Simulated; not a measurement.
The reference is MgB$_{2}$ (space group P6/mmm, No. 191; a = 3.0753 Å, c = 3.5248 Å; relaxed with 0.1 eV smearing). Axes: x lies along a and z along c of the hexagonal cell.

Computed with plane-wave PAW DFT at the PBE level (unnamed code 420 eV), without spin-orbit coupling.

Now apply this change: the cell is stretched by 2.50 % along x with no lateral relaxation, atoms relaxed at fixed cell.

Question: Predict the stress tensor and what it implies for the stiffness.

Answer: Stress of the strained cell less that of the base (GPa, compression positive):
```
  -10.2     0.0     0.0
    0.0    -1.1     0.0
    0.0     0.0    -0.7
```

Then −Δσ_ii/ε with ε = 0.0250 gives secant stiffness values (nonlinear terms included at this strain): C11 ≈ 408 GPa, C12 ≈ 45 GPa and C13 ≈ 30 GPa.

As a check, the harmonic strain energy −½ V₀ Δσ:ε is 7.7 meV/atom; the computed energy rise is 7.8 meV/atom.

No phonon test of stability was made. The final runs are not spin-polarised.
